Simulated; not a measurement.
# Worked sum: formation energy of AlGaAs2 (P-4m2) from the elements

Consider the formation energy of AlGaAs2 (P-4m2) from the elements. Reaction: Ga (Cmce) + 2 As (R-3m) + Al (fcc) → AlGaAs2 (P-4m2). Negative: the products are lower in energy. The value is per atom of the solid.

AlGaAs2 (P-4m2), 4 atoms in the cell; this is a structure built by hand that this text hasn't matched to a measured one. Conventional cell: a = 4.0122 Å, b = 4.0122 Å, c = 5.6635 Å, α = 90.00°, β = 90.00°, γ = 90.00°.

Setting: static, neutral cells (PAW) whose structures rest at the PBE+D3(BJ) level. The program runs with its default PAW set. Other levels take these structures. The lattices are those relaxed with PBE+D3(BJ), so at other levels the solids can be strained.

Total energies of the cells in eV, at zero smearing width. They compare only within one column; the weights balance every element.

| cell | atoms | weight | r2SCAN+D4 |
|---|---|---|---|
| AlGaAs2 (P-4m2) | 4 | +4 | -14062.50221 |
| Ga (Cmce) | 4 | −1 | -15161.69012 |
| As (R-3m) | 2 | −4 | -9729.42209 |
| Al (fcc) | 1 | −4 | -540.53452 |

r2SCAN+D4: 4 × (-14062.50221) − (-15161.69012) − 4 × (-9729.42209) − 4 × (-540.53452) = -8.492 eV; dividing by 16 atoms gives -0.53 eV/atom.

What follows from the r2SCAN+D4 value: A formula unit of AlGaAs2 has 4 atoms, so it forms with -0.5308 × 4 = -2.123 eV, or -204.8 kJ/mol at 96.485 kJ/mol per eV.
